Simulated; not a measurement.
Time series of an NVE run of AlN (zinc blende; a metastable form), cell Al32N32, started from the crystal, held near 2 GPa [in the run: it stayed crystalline; density 3.21 g/cm³]. All values below come from PBE (plane waves, PAW). Free energies are counted from the first row's. On the run's last frame a denser k-mesh moved the forces by 0.012 eV/Å rms, the static pressure by 0.16 GPa and the free energy by -15 meV/atom, which is about how far such values are converged.

| t (fs) | F − F0 (eV) | E_kin (eV) | P (GPa) | gap at the supercell's Γ (eV) |
|---|---|---|---|---|
| 0.0 | 0.000 | 2.440 | 2.03 | 3.09 |
| 33.0 | -0.071 | 2.511 | 2.09 | 3.10 |
| 66.0 | -0.313 | 2.753 | 2.03 | 3.13 |
| 99.0 | -0.184 | 2.624 | 2.10 | 3.18 |
| 132.0 | 0.055 | 2.385 | 2.02 | 3.13 |
| 165.0 | -0.403 | 2.841 | 2.04 | 3.17 |
| 198.0 | -0.061 | 2.500 | 1.95 | 3.15 |
| 231.0 | -0.171 | 2.610 | 1.97 | 3.09 |
| 264.0 | -0.142 | 2.581 | 1.94 | 3.15 |
| 297.0 | -0.303 | 2.742 | 2.09 | 3.14 |
| 330.0 | -0.057 | 2.497 | 2.02 | 3.16 |
| 363.0 | -0.239 | 2.678 | 2.03 | 3.12 |
| 396.0 | -0.154 | 2.593 | 1.99 | 3.15 |
| 429.0 | 0.129 | 2.311 | 1.98 | 3.11 |
| 462.0 | -0.162 | 2.601 | 2.02 | 3.13 |
| 495.0 | -0.100 | 2.539 | 1.81 | 3.13 |
| 528.0 | -0.271 | 2.710 | 2.07 | 3.10 |
| 561.0 | 0.045 | 2.394 | 2.00 | 3.13 |
| 594.0 | -0.120 | 2.559 | 2.12 | 3.15 |
| 627.0 | -0.151 | 2.590 | 2.08 | 3.13 |
| 660.0 | -0.391 | 2.829 | 2.04 | 3.15 |
| 693.0 | -0.103 | 2.542 | 2.10 | 3.16 |
| 726.0 | 0.184 | 2.256 | 2.11 | 3.15 |
| 759.0 | -0.110 | 2.548 | 2.10 | 3.11 |
| 792.0 | -0.199 | 2.637 | 2.03 | 3.11 |
| 825.0 | -0.287 | 2.725 | 2.07 | 3.11 |
| 858.0 | 0.064 | 2.376 | 2.05 | 3.15 |
| 891.0 | -0.167 | 2.606 | 1.99 | 3.14 |
| 924.0 | -0.228 | 2.667 | 2.01 | 3.13 |
| 957.0 | -0.036 | 2.475 | 2.10 | 3.14 |
| 990.0 | -0.013 | 2.452 | 2.06 | 3.13 |
| 1023.0 | -0.143 | 2.582 | 2.08 | 3.12 |
| 1056.0 | -0.135 | 2.573 | 2.01 | 3.14 |
| 1089.0 | 0.219 | 2.220 | 1.85 | 3.14 |
| 1122.0 | -0.351 | 2.790 | 2.00 | 3.11 |
| 1155.0 | -0.222 | 2.661 | 1.85 | 3.14 |
| 1188.0 | 0.077 | 2.362 | 2.05 | 3.13 |
| 1221.0 | -0.081 | 2.520 | 2.06 | 3.15 |
| 1254.0 | -0.106 | 2.545 | 1.90 | 3.17 |
| 1287.0 | 0.240 | 2.199 | 2.04 | 3.11 |
| 1320.0 | -0.023 | 2.462 | 1.98 | 3.16 |
| 1353.0 | -0.106 | 2.545 | 2.11 | 3.11 |
| 1386.0 | -0.057 | 2.495 | 2.05 | 3.17 |
| 1419.0 | -0.066 | 2.504 | 1.98 | 3.16 |
| 1452.0 | -0.290 | 2.727 | 2.01 | 3.13 |
| 1485.0 | 0.076 | 2.363 | 1.96 | 3.17 |
| 1518.0 | -0.186 | 2.624 | 2.12 | 3.18 |
| 1551.0 | 0.069 | 2.369 | 1.95 | 3.11 |
| 1584.0 | -0.200 | 2.638 | 2.00 | 3.13 |
| 1617.0 | 0.082 | 2.357 | 2.23 | 3.15 |
| 1650.0 | 0.202 | 2.236 | 2.07 | 3.16 |
| 1683.0 | -0.261 | 2.699 | 1.98 | 3.13 |
| 1716.0 | -0.306 | 2.744 | 2.06 | 3.18 |
| 1749.0 | -0.104 | 2.542 | 2.08 | 3.18 |
| 1782.0 | 0.322 | 2.116 | 1.97 | 3.12 |
| 1815.0 | -0.490 | 2.927 | 1.96 | 3.14 |
| 1848.0 | 0.019 | 2.418 | 1.85 | 3.13 |
| 1881.0 | -0.111 | 2.549 | 2.08 | 3.15 |
| 1914.0 | 0.309 | 2.130 | 1.95 | 3.09 |
| 1947.0 | -0.323 | 2.760 | 2.00 | 3.10 |
| 1980.0 | -0.144 | 2.581 | 1.95 | 3.13 |
| 2013.0 | -0.006 | 2.443 | 2.02 | 3.17 |
| 2046.0 | -0.149 | 2.586 | 2.14 | 3.13 |
| 2079.0 | -0.509 | 2.945 | 1.86 | 3.12 |
| 2112.0 | 0.057 | 2.381 | 2.10 | 3.13 |
| 2145.0 | 0.267 | 2.171 | 2.04 | 3.09 |
| 2178.0 | -0.168 | 2.606 | 2.03 | 3.16 |
| 2211.0 | -0.330 | 2.767 | 2.07 | 3.15 |
| 2244.0 | 0.073 | 2.365 | 1.99 | 3.13 |
| 2277.0 | 0.042 | 2.396 | 2.05 | 3.12 |
| 2310.0 | -0.239 | 2.676 | 2.05 | 3.15 |
| 2343.0 | -0.272 | 2.708 | 1.95 | 3.14 |
| 2376.0 | -0.179 | 2.616 | 2.09 | 3.16 |

### Question
Estimate the mean temperature and pressure of the run and judge its energy conservation.

### Answer
With 3N − 3 = 189 degrees of freedom, T = 2⟨E_kin⟩/((3N − 3)k_B) = 313 K over all steps; mean pressure 2.02 ± 0.01 GPa; F + E_kin drifts by -0.02 meV/atom per ps, negligible against the kinetic energy of 40 meV/atom. The gap at the supercell's Γ point averages 3.13 eV.
